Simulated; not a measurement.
Start from MoTe2 (space group P6_3/mmc, No. 194; a = 3.4966 Å, c = 13.6959 Å; layered, stacked along the Cartesian z axis). Axes: x lies along a and z along c of the hexagonal cell.

Calculations: DFT with PBE-D3(BJ), PAW potentials and a 420 eV plane-wave cutoff, without spin-orbit coupling.

Strains are applied to the cell and any free atomic positions relax.

One change was made to it. Results:

The energy grows by 1.4 meV/atom; the valence-band top at Γ (three highest levels, from the VBM) changes from 0.00, -0.18, -1.01 eV to 0.00, -0.16, -1.04 eV.

**Question.** What was done to the base?
A) uniaxial strain ε_xx = +2.40 %
B) uniaxial strain ε_xx = +1.80 %
C) uniaxial strain ε_xx = +3.00 %
D) uniaxial strain ε_xx = +1.20 %

**Answer.** D, uniaxial strain ε_xx = +1.20 %. For comparison, the energy relative to the base in the other runs: uniaxial strain ε_xx = +1.80 % gives +3.1 meV/atom; uniaxial strain ε_xx = +3.00 % gives +8.3 meV/atom; uniaxial strain ε_xx = +2.40 % gives +5.4 meV/atom.

With Te present, leaving out spin-orbit coupling can change the band edges. The levels and masses belong to the bands next to the band gap. Whether these cells are dynamically stable was not tested. The D3 term's C6 switches between coordination references near this geometry, which can add small steps to energies.
